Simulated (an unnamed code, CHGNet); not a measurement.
**L1₀ (CuAu-type) FePd: properties by level of theory**

```
level (code)                   lattice parameter a (Å)  c axis length (Å)
-----------------------------  -----------------------  -----------------
CHGNet 0.3.0                                     2.782              3.582
CHGNet-r²SCAN                                    2.714              3.728
B3LYP (VWN-RPA form) (unnamed code)                    2.782              3.796
PBE0 (unnamed code)                                    2.753              3.738
r²SCANh (unnamed code)                                 2.715                  …
```

Task: Complete the blanks.

Result: 
- r²SCANh (unnamed code), c axis length (Å): 3.734

The unnamed code's density-functional and Hartree–Fock values are scalar-relativistic unless marked +SOC, with PAW data made under PBE.

Spin-polarised runs: B3LYP (VWN-RPA form) (parallel moments), PBE0 (parallel moments), r²SCANh (parallel moments).

Computed values are for the static lattice.
